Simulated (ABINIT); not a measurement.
Input and output of a self-consistent single point for GeTe (P1, 2 atoms in the cell) (ABINIT)

Computed with PBE, norm-conserving pseudopotentials (PseudoDojo nc-sr-05 PBE standard) (plane waves; ABINIT).

This input was run:

```
# GeTe, PseudoDojo nc-sr-05 PBE standard
pp_dirpath "./"
pseudos "Ge.upf, Te.upf"
acell 3*1.0
rprim
         3.9580219194    2.2851645443    6.9523534351
        -3.9580219194    2.2851645443    6.9523534351
         0.0000000000   -4.5703309783    6.9523534351
natom 2
ntypat 2
znucl 32 52
typat 1 2
xred
         0.9743170000    0.0093340000    0.0009800000
         0.5466900000    0.5116730000    0.5200270000
ecut 82 Ry
occopt 7
tsmear 0.00073499
nband 21
kptopt 1
ngkpt 5 5 5
nshiftk 1
shiftk 0 0 0
nstep 60
toldfe 1.0e-09
prtwf 0
prtden 0
enunit 2
```

The program printed (abridged):

```
 Symmetries : space group P1 (#  1); Bravais aP (primitive triclinic)

 -outvars: echo values of preprocessed input variables --------
            acell      1.0000000000E+00  1.0000000000E+00  1.0000000000E+00 Bohr
             ecut      4.10000000E+01 Hartree
           enunit           2
              ixc     -101130
         kptrlatt        5    0    0      0    5    0      0    0    5
          kptrlen      3.95802192E+01
            natom           2
            nband          21
            ngfft          48      48      48
             nkpt          63
            nstep          60
             nsym           1
           ntypat           2
           occopt           7
            rprim      3.9580219194E+00  2.2851645443E+00  6.9523534351E+00
                      -3.9580219194E+00  2.2851645443E+00  6.9523534351E+00
                       0.0000000000E+00 -4.5703309783E+00  6.9523534351E+00
          spgroup           1
           toldfe      1.00000000E-09 Hartree
           tsmear      7.34990000E-04 Hartree
            typat      1  2
             xred      9.7431700000E-01  9.3340000000E-03  9.8000000000E-04
                       5.4669000000E-01  5.1167300000E-01  5.2002700000E-01
            znucl       32.00000   52.00000

== DATASET  1 ==================================================================

 Real(R)+Recip(G) space primitive vectors, cartesian coordinates (Bohr,Bohr^-1):
 R(1)=  3.9580219  2.2851645  6.9523534  G(1)=  0.1263257  0.0729342  0.0479454
 R(2)= -3.9580219  2.2851645  6.9523534  G(2)= -0.1263257  0.0729342  0.0479454
 R(3)=  0.0000000 -4.5703310  6.9523534  G(3)=  0.0000000 -0.1458684  0.0479454
 Unit cell volume ucvol=  3.7729312E+02 bohr^3
 Angles (23,13,12)=  5.68126452E+01  5.68126452E+01  5.68126445E+01 degrees

 getcut: wavevector=  0.0000  0.0000  0.0000  ngfft=  48  48  48
         ecut(hartree)=     41.000   => boxcut(ratio)=   2.00158

12 -101130 2 -1 1560                          pspcod,pspxc,lmax,lloc,mmax
     nproj     2     2     2     0

12 -101130 3 -1 1294                          pspcod,pspxc,lmax,lloc,mmax
     nproj     3     2     2     2

   2.03015799E+03                                ecore*ucvol(ha*bohr**3)

_setup2: Arith. and geom. avg. npw (full set) are    4728.328    4728.313

--- !BeginCycle
solver: {iscf: 7, nstep: 60, nline: 4, wfoptalg: 0, }
tolerances: {toldfe: 1.00E-09, }
...

     iter   Etot(hartree)      deltaE(h)  residm     vres2
 ETOT  1  -192.09384592198    -1.921E+02 1.251E+00 5.045E+02
 ETOT  2  -194.01542963536    -1.922E+00 7.713E-02 7.816E+02
 ETOT  3  -194.09680755967    -8.138E-02 2.702E-02 1.267E+02
 ETOT  4  -194.10556082656    -8.753E-03 8.074E-03 6.399E+01
 ETOT  5  -194.11322284648    -7.662E-03 3.770E-03 5.048E+00
 ETOT  6  -194.11387828751    -6.554E-04 2.756E-03 1.859E-03
 ETOT  7  -194.11387870588    -4.184E-07 8.689E-04 3.835E-03
 ETOT  8  -194.11387902854    -3.227E-07 1.691E-03 1.291E-03
 ETOT  9  -194.11387920178    -1.732E-07 5.787E-04 1.398E-06
 ETOT 10  -194.11387920211    -3.274E-10 1.059E-03 1.221E-07
 ETOT 11  -194.11387920212    -1.259E-11 3.515E-04 1.965E-08

 At SCF step   11, etot is converged :
  for the second time, diff in etot=  1.259E-11 < toldfe=  1.000E-09

 Cartesian components of stress tensor (hartree/bohr^3)
  sigma(1 1)= -4.00817615E-05  sigma(3 2)= -9.90761460E-06
  sigma(2 2)= -3.46707991E-05  sigma(3 1)= -4.56752926E-05
  sigma(3 3)=  1.16151395E-05  sigma(2 1)=  1.04441092E-05

 ----iterations are completed or convergence reached----

 reduced coordinates (array xred) for    2 atoms
       0.974317000000      0.009334000000      0.000980000000
       0.546690000000      0.511673000000      0.520027000000
 cartesian forces (eV/Angstrom) at end:
    1      0.19733029477273     0.02343540380764     0.01320663575440
    2     -0.19733029477273    -0.02343540380764    -0.01320663575440
 frms,max,avg= 1.1498243E-01 1.9733029E-01   6.975E-06  3.934E-06  3.035E-06 e/A
 length scales=  1.000000000000  1.000000000000  1.000000000000 bohr
              =  0.529177208590  0.529177208590  0.529177208590 angstroms
 Fermi (or HOMO) energy (hartree) =   0.17749   Average Vxc (hartree)=  -0.36816
 Eigenvalues (hartree) for nkpt=  63  k points:
 kpt#   1, nband= 21, wtk=  0.00800, kpt=  0.0000  0.0000  0.0000 (reduced coord)
  -1.19271   -1.19262   -1.19239   -1.19194   -1.19190   -0.74658   -0.74650   -0.74621
  -0.74609   -0.74591   -0.31240   -0.01790    0.09348    0.10079    0.11502    0.26202
   0.27229    0.29523    0.37757    0.38572    0.39690
      occupation numbers for kpt#   1
   2.00000    2.00000    2.00000    2.00000    2.00000    2.00000    2.00000    2.00000
   2.00000    2.00000    2.00000    2.00000    2.00000    2.00000    2.00000    0.00000
   0.00000    0.00000    0.00000    0.00000    0.00000
 prteigrs : prtvol=0 or 1, do not print more k-points.

 Fermi (or HOMO) energy (eV) =   4.82980   Average Vxc (eV)= -10.01819
 Eigenvalues (   eV  ) for nkpt=  63  k points:
 kpt#   1, nband= 21, wtk=  0.00800, kpt=  0.0000  0.0000  0.0000 (reduced coord)
 -32.45517  -32.45294  -32.44662  -32.43425  -32.43331  -20.31536  -20.31323  -20.30530
 -20.30221  -20.29736   -8.50078   -0.48716    2.54367    2.74274    3.12999    7.12986
   7.40945    8.03354   10.27408   10.49594   10.80022
 prteigrs : prtvol=0 or 1, do not print more k-points.

--- !EnergyTerms
comment             : Components of total free energy in Hartree
kinetic             :  1.23941146135733E+02
hartree             :  5.20494653769910E+01
xc                  : -4.63476002453802E+01
Ewald energy        : -1.10943331624446E+02
psp_core            :  5.38085083887805E+00
local_psp           : -1.41556476795962E+02
non_local_psp       : -7.66379328879332E+01
internal            : -1.94113879202119E+02
'-kT*entropy'       : -7.81759191697887E-19
total_energy        : -1.94113879202119E+02
total_energy_eV     : -5.28210727952254E+03
band_energy         : -1.97192151684079E+01
...

-Cartesian components of stress tensor (GPa)         [Pressure=  6.1919E-01 GPa]
- sigma(1 1)= -1.17924594E+00  sigma(3 2)= -2.91492036E-01
- sigma(2 2)= -1.02004996E+00  sigma(3 1)= -1.34381328E+00
- sigma(3 3)=  3.41729144E-01  sigma(2 1)=  3.07276249E-01

 Calculation completed.
```

The run converged in 11 iterations.

The starting cell comes from a database of computed structures (which also holds hypothetical and non-ambient phases and stackings), without a prior relaxation at this level. Its atoms were displaced at random from the sites of space group no. 160.

Cost on one core of a shared machine: roughly 5 min.
